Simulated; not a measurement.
InP under load (space group Imm2), PBEsol with spin-orbit coupling, rigid bands run with an electronic-structure code. Condition of this run: uniaxial stress along [110] of -2 GPa (compression positive) (the target of the relaxation). Band gap 0.42 eV, N_c = 2.49e17 cm⁻³ and N_v = 8.81e18 cm⁻³ at 300 K, conductivity masses along x (a = (0.04, 2.97, 2.90) Å; b = (2.97, 0.04, 2.90) Å; c = (3.01, 3.01, 0.00) Å) of 0.0542 mₑ (electrons) and 0.512 mₑ (holes). Take k_BT = 0.02585 eV.

Problem. Find the intrinsic carrier density and the intrinsic Fermi level.

Solution. n_i = √(N_c N_v) exp(−E_g/2k_BT) = 1.48e18 × exp(−8.12) = 4.4e14 cm⁻³. The level lies (k_BT/2) ln(N_v/N_c) = 46 meV from mid-gap (positive towards the conduction band). Each 0.1 eV added to the gap lowers n_i by a factor of 6.9.

Problem. What thermal injection velocity √(2k_BT/πm) limits a ballistic channel along the direction named?

Solution. 2.31e7 cm/s for electrons and 7.52e6 cm/s for holes, a ratio of √(m_h/m_e) = 3.07, for dilute carriers.

Rigid bands with the computed gap; masses take one relaxation time for all states.
